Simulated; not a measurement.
**A computed series for HfS3: response to strain**

Take HfS$_{3}$ (space group P2_1/m, No. 11; a cell from a computed database, its experimental status unchecked; layered, stacked along the Cartesian z axis) as the base.

```
HfS3
1.0
    5.05358     0.00000     0.00000
    0.00000     3.57993     0.00000
   -1.10334     0.00000     8.83217
Hf S
2 6
Direct
  0.28394   0.75000   0.65643
  0.71606   0.25000   0.34357
  0.88137   0.75000   0.16599
  0.11863   0.25000   0.83401
  0.23785   0.25000   0.44543
  0.76215   0.75000   0.55457
  0.53246   0.25000   0.82987
  0.46754   0.75000   0.17013
```

Cartesian axes are those of the cell as printed.

Strains are applied to the cell and any free atomic positions relax; under biaxial strain the out-of-plane vector relaxes too.

Computed with PBE-D3(BJ)/PAW, no spin-orbit coupling.

Notes on the quantities. pressure: mean of the normal stresses, compression positive.

```json
[
 {"case": "base", "gap character": "indirect, Y₂–Γ (60 % along) → B", "band gap": "1.03 eV", "pressure": "0.00 GPa"},
 {"case": "biaxial strain −4.99 %, plane normal [001], relaxed out of plane", "gap character": "–", "band gap": "?", "pressure": "?"},
 {"case": "isotropic strain −2.90 %", "gap character": "indirect, k = (0.143, 0, 0) in the run's primitive reciprocal basis → Y₂", "band gap": "0.54 eV", "pressure": "5.53 GPa"},
 {"case": "uniaxial strain ε_xx = −0.69 %", "gap character": "indirect, Y₂–Γ (60 % along) → B", "band gap": "1.01 eV", "pressure": "0.35 GPa"},
 {"case": "tensor shear ε_xz = −2.12 %", "gap character": "indirect, Y₂–Γ (60 % along) → B", "band gap": "1.02 eV", "pressure": "0.09 GPa"}
]
```

Problem. Complete the table.

Solution. 
- biaxial strain −4.99 %, plane normal [001], relaxed out of plane, band gap: 0.23 eV
- biaxial strain −4.99 %, plane normal [001], relaxed out of plane, pressure: 6.25 GPa

With Hf present, leaving out spin-orbit coupling can change the band edges. No phonon test of stability was made. A zero or small gap of HfS3 under biaxial strain −4.99 %, plane normal [001], relaxed out of plane can be the functional's error rather than a property of the material.
